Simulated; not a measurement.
An input (PBEsol (PAW, spin-orbit coupling left out)):

Input:
```yaml
crystal:
  lattice:
    - [0, 2.1878035692, 2.1878035692]
    - [2.1878035692, 0, 2.1878035692]
    - [2.1878035692, 2.1878035692, 0]
  atoms:
    - { symbol: N, position: [0, 0, 0] }
    - { symbol: Ta, position: [0.5, 0.5, 0.5] }
basis: { ecutwfc: 420, ecutrho_ratio: 4, xc_grid: 2, fft_grid_basis: typed }
kpoints: { mp_grid: { grid: [18, 18, 18] } }
hamiltonian:
  xc: pbesol
  dispersion: none
  pseudopotentials: { kind: paw }
scf: { occupations: { method: fermi_dirac, width: 0.05 } }
relax: { f_tol: 0.01, max_steps: 60, cell: { stress_tol: 0.02, p_target: 0.9 } }
output: { forces: true, stress: true }
checkpoint: { write: state.ck, write_every: 1000 }
```

### Question
Which set-up lines will the program print for symmetry, k-points, plane waves at Γ and bands?

### Answer
Space group Fm-3m (ITA 225) with 48 operations, k-points 195 of 5832, 411 plane waves at Γ, 13 bands.

Relaxations can't break the symmetry they start with, and stability was not tested.
